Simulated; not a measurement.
Base system: AlN in the zinc blende structure (space group F-43m, No. 216; a = 4.403 Å). Axes: x, y, z lie along the cube axes.

Method: PBE (PAW; 420 eV plane waves; no spin-orbit coupling).

Strains are applied to the cell and any free atomic positions relax; under biaxial strain the out-of-plane vector relaxes too.

One change was made to it. Results:

| quantity | base | after |
|---|---|---|
| energy relative to the base (free energy F) | 0 meV/atom | +15 meV/atom |
| band gap | 3.31 eV | 2.99 eV |
| smallest direct gap | 3.98 eV | 3.59 eV |

Q: Which of these changes matches the shifts?
(A) biaxial strain −3.00 %, plane normal [001], relaxed out of plane
(B) biaxial strain +3.00 %, plane normal [001], relaxed out of plane
(C) biaxial strain +0.50 %, plane normal [001], relaxed out of plane

A: B, biaxial strain +3.00 %, plane normal [001], relaxed out of plane. For comparison, the band gap in the other runs: biaxial strain +0.50 %, plane normal [001], relaxed out of plane gives 3.25 eV; biaxial strain −3.00 %, plane normal [001], relaxed out of plane gives 3.13 eV.

No phonon test of stability was made. This is not the structure that AlN has at room temperature and ambient pressure.
